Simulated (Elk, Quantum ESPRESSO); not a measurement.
An Elk input for a self-consistent single point of the (100) slab of Au (cut from a parent of space group no. 225; 4 atoms in the cell) (DFT, PBE, all-electron FP-LAPW, Elk's shipped species files, default APW+lo basis):

```
tasks
  0

xctype
  20

rmtscf
  0.94

stype
  0

swidth
  0.00499791

maxscl
  100

scale
  5.498411383

avec
    1.0000000000    0.0000000000    0.0000000000
   -1.0000000000    1.0000000000    0.0000000000
    0.0000000000    0.0000000000    7.6493813311

sppath
  'species/'

atoms
  1
  'Au.in'
  4
  0.0000000000  0.0000000000  0.4531450000    0.0 0.0 0.0
  1.0000000000  0.5000000000  0.3594390000    0.0 0.0 0.0
  0.0000000000  0.0000000000  0.6405610000    0.0 0.0 0.0
  1.0000000000  0.5000000000  0.5468550000    0.0 0.0 0.0

ngridk
  10 10 1
```

**Question.** Give the Quantum ESPRESSO input for the same structure, mesh, smearing and functional.

**Answer.** This is the input that was run; spellings and numerical settings could be chosen otherwise.

```fortran
&CONTROL
   calculation = 'scf'
   prefix = 'pwscf'
   outdir = './out'
   pseudo_dir = './'
   tprnfor = .true.
   tstress = .true.
/
&SYSTEM
   ibrav = 6
   celldm(1) = 5.4984113829
   celldm(3) = 7.649381331123
   nat = 4
   ntyp = 1
   ecutwfc = 60
   occupations = 'smearing'
   smearing = 'gaussian'
   degauss = 0.0099958
/
&ELECTRONS
   conv_thr = 1.0d-10
   mixing_beta = 0.4
/
ATOMIC_SPECIES
Au   196.9666  Au_ONCV_PBE-1.0.oncvpsp.upf
ATOMIC_POSITIONS {angstrom}
Au    0.0000000000    0.0000000000   10.0856029505
Au    1.4548170000    1.4548170000    7.9999978791
Au    0.0000000000    0.0000000000   14.2569021209
Au    1.4548170000    1.4548170000   12.1712970495
K_POINTS {automatic}
10 10 1  0 0 0
```

Basis settings and potentials, where a program has them, do not carry over. This input uses DFT, PBE, plane waves, SSSP 1.1.2 efficiency (PBE) pseudopotentials.

The starting cell comes from a database of computed structures (which also holds hypothetical and non-ambient phases and stackings), without a prior relaxation at this level. The slab is cut from that crystal, and its faces are unrelaxed. Its lattice was rescaled in the plane by a random factor within 2.5 % of one. For this run, on top of that: lattice scaled in the plane by 0.98.
